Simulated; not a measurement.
```
CELL_PARAMETERS angstrom
      3.00776     0.00000     0.00000
      0.00000     4.25361     0.00000
      0.00000     0.00000    22.58107
ATOMIC_POSITIONS crystal
  Zn 0.00000 0.00000 0.00307
  O  0.00000 0.50000 0.99745
  Zn 0.50000 0.50000 0.07202
  O  0.50000 0.00000 0.07189
  Zn 0.00000 0.00000 0.14129
  O  0.00000 0.50000 0.13993
  Zn 0.50000 0.50000 0.21021
  O  0.50000 0.00000 0.21021
  Zn 0.00000 0.00000 0.27914
  O  0.00000 0.50000 0.28050
  Zn 0.50000 0.50000 0.34841
  O  0.50000 0.00000 0.34854
  Zn 0.00000 0.00000 0.41735
  O  0.00000 0.50000 0.42298
  Nb 0.50000 0.50000 0.50003
  N  0.50000 0.00000 0.48686
  Nb 0.00000 0.00000 0.55934
  N  0.00000 0.50000 0.57131
  Nb 0.50000 0.50000 0.64294
  N  0.50000 0.00000 0.63465
  Nb 0.00000 0.00000 0.71021
  N  0.00000 0.50000 0.71021
  Nb 0.50000 0.50000 0.77748
  N  0.50000 0.00000 0.78577
  Nb 0.00000 0.00000 0.86108
  N  0.00000 0.50000 0.84911
  Nb 0.50000 0.50000 0.92039
  N  0.50000 0.00000 0.93356
```

Computed with PBE (plane waves to 420 eV, PAW). No spin–orbit coupling; the runs are not spin-polarised. Its k-point mesh 12×9×2, Fermi–Dirac width 0.05 eV.

Task: This cell holds two materials in layers. Name them, and give its band alignment.

Result: A (110) superlattice of 7 layers of ZnO and 7 of NbN (both in the rock salt type), in-plane lattice that of MgO; the cell holds Zn7O7Nb7N7 (ZnO and NbN held in this type, which need not be the stable form). NbN is a metal, and barriers are from its Fermi level to the edges of the other layer.
strain of bulk ZnO held on this lattice, in plane and along the normal: -1.76 %, then +1.70 %
strain of bulk NbN held on this lattice, in plane and along the normal: -3.80 %, then +4.32 %
hole barrier (PBE): 2.26 eV
This exceeds the PBE gap of bulk ZnO on this lattice (0.77 eV), which PBE underestimates. The Fermi level thus lies above the bulk-derived conduction edge of ZnO, electrons can spill into that layer, and the figure is not a reliable Schottky barrier for a real contact.
